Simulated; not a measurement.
## In(As,Sb) alloys, zinc blende start, 16-atom cells

Cells and atoms relaxed. Order is of the mixed sites (0 random, negative unlike neighbours favoured); cells of high symmetry are ordered arrangements. Enthalpies are against end members in the zinc blende type.

Computed with PBE (plane waves to 420 eV, PAW). Gaps are read on a 4×4×4 k-mesh only, so the small ones may shrink or close between its points; PBE wrongly closes the gaps of InAs and InSb. Spin–orbit coupling is left out; with elements this heavy it can move edges by tenths of an eV.

```csv
site fractions,space group,order in the first shell,volume (Å³/atom),mixing enthalpy (meV a site of the first mixed sublattice),PBE gap (eV)
"(1) As 0.125, Sb 0.875",F-43m,-0.14,35.61,19,0.00
"(2) As 0.125, Sb 0.875",F-43m,-0.14,35.61,19,0.00
"(3) As 0.250, Sb 0.750",P-43m,-0.33,34.73,30,0.00
"(4) As 0.250, Sb 0.750",Amm2,-0.11,34.75,34,0.02
"(5) As 0.375, Sb 0.625",R3m,-0.07,…,44,0.00
"(6) As 0.500, Sb 0.500",Ima2,-0.17,33.01,46,0.03
"(7) As 0.500, Sb 0.500",P-4m2,-0.33,32.94,43,0.00
"(8) As 0.500, Sb 0.500",Ima2,-0.17,33.01,46,0.03
"(9) As 0.625, Sb 0.375",R3m,-0.07,32.17,46,0.00
"(10) As 0.625, Sb 0.375",R3m,-0.07,32.17,46,0.00
"(11) As 0.625, Sb 0.375",I-4m2,-0.24,32.13,43,0.00
"(12) As 0.625, Sb 0.375",I-4m2,-0.24,32.15,43,0.00
"(13) As 0.750, Sb 0.250",Amm2,-0.11,31.30,37,0.11
"(14) As 0.875, Sb 0.125",F-43m,-0.14,30.45,22,0.00
```

Fill in the missing entries.


- (5) As 0.375, Sb 0.625, volume (Å³/atom): 33.89
